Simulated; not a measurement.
# CdGa2Te4: response to strain

The parent structure is CdGa2Te4 (space group I-4, No. 82).

CdGa₂Te₄ is modelled in the tetragonal space group I-4 (No. 82), Pearson symbol tI14. Cell: a = b = 6.105 Å, c = 11.788 Å, α = β = γ = 90.00°. Cd on 2a sees 4 Te at 2.809 Å (tetrahedral). Ga1 on 2c is surrounded by 4 Te at 2.643 Å (tetrahedral). Ga2 on 2b is coordinated by 4 Te at 2.631 Å (tetrahedral). Te on 8g is coordinated by 2 Ga at 2.631–2.643 Å and 1 Cd at 2.809 Å (trigonal pyramidal). (Neighbours: up to the widest gap in distance over summed covalent radii, below 1.35, at either atom; cation-cation and far metal-metal contacts left out.)
(The calculation used a cell of 7 atoms; values per cell refer to that cell.)

Strains are applied to the cell and any free atomic positions relax.

Level of theory: plane-wave PAW DFT at the PBEsol level (unnamed code 420 eV), no spin-orbit coupling.

Computed cases, in order: isotropic strain −3.00 %; isotropic strain −2.25 %; isotropic strain −1.50 %; isotropic strain −0.75 %; the unstrained base.

Between which two neighbouring cases does the gap turn between direct and indirect?

Between isotropic strain −0.75 % (1.05 eV, indirect, Γ → M) and the unstrained base (1.13 eV, direct at Γ). The whole series: isotropic strain −3.00 %: 0.77 eV, indirect, Γ → M; isotropic strain −2.25 %: 0.87 eV, indirect, Γ → M; isotropic strain −1.50 %: 0.96 eV, indirect, Γ → M; isotropic strain −0.75 %: 1.05 eV, indirect, Γ → M; the unstrained base: 1.13 eV, direct at Γ.

Spin-orbit coupling, missing from the scalar runs, can matter with Te. Stability against distortions was not tested.
